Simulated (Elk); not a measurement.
## Short convergence ladders for Sn (Im-3m, 1 atom in the cell)

```
Sn
1.0
   -1.88897     1.88897     1.88897
    1.88897    -1.88897     1.88897
    1.88897     1.88897    -1.88897
Sn
1
Cartesian
  0.00000   0.00000   0.00000
```

Base method: LDA (PW92), all-electron FP-LAPW, Elk's shipped species files, default APW+lo basis (Elk).

Base settings: swidth = 0.00367493 Ha; ngridk = 10 10 10; maxscl = 100.

**The setting gmaxvr**

The mesh stays at the base's, so the ladder's end is converged at best in this setting alone.

Only quantities that move along the ladder and can be compared are tabulated.

```tsv
gmaxvr	free energy less the last step's (meV/atom)
8 1/bohr	-1.91
10 1/bohr	-1.38
12 1/bohr	-1.15
14 1/bohr	-0.93
16 1/bohr	-0.79
20 1/bohr	-0.33
24 1/bohr	0.00
```

State of the free energy at the end of the ladder: still drifting one way, by 0.79 meV/atom over the last two steps, so the last step is no safe reference.

**The setting lmaxo**

The mesh stays at the base's, so the ladder's end is converged at best in this setting alone.

Only quantities that move along the ladder and can be compared are tabulated.

```csv
lmaxo,free energy less the last step's (meV/atom)
3,2.10
4,-0.52
5,-0.24
7,-0.23
8,0.00
```

Coarsest lmaxo that holds the free energy within 1 meV/atom of the last step, with all finer ones: 4; the step before is off by 2.1 meV/atom.

On the base run: the starting cell comes from a database of computed structures (which also holds hypothetical and non-ambient phases and stackings), without a prior relaxation at this level. Its lattice was rescaled by up to half a per cent. Values depend on the basis (sphere radii, cutoffs, local orbitals), which need not be converged.
